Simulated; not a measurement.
Surface energy of the (11-20) surface of Y2C in its 1x1 cell (cut with top plane C + 2 Y, bottom plane C + 2 Y), outermost plane spacing 1.80 Å in the ideal cut, worked from total energies, which count from the potentials' own zero.

All values below come from PBE (plane waves to 420 eV, PAW).

Model: 21-atom slab, C7Y14, 10.8 Å thick at the start, 7x6x1 mesh, Fermi-Dirac 0.1 eV, dipole correction, all atoms relaxed; held to the start's symmetry, so lower structures may exist; no spin, no spin-orbit, no U.

```csv
quantity,value
"slab, C7Y14",-55638.4477 eV
"bulk cell, CY2, on the slab's in-plane mesh",-7949.2097 eV
area of one face,38.360 Å²
```

Task: What surface energy follows, as the mean over the slab's two faces?

Result: the slab holds N = 7 bulk cells, so E(slab) − N·E(bulk) = 6.020 eV. Divided by 2A = 76.72 Å² this is 78.5 meV/Å², and with 1 eV/Å² = 16.02 J/m², γ = 1.26 J/m².
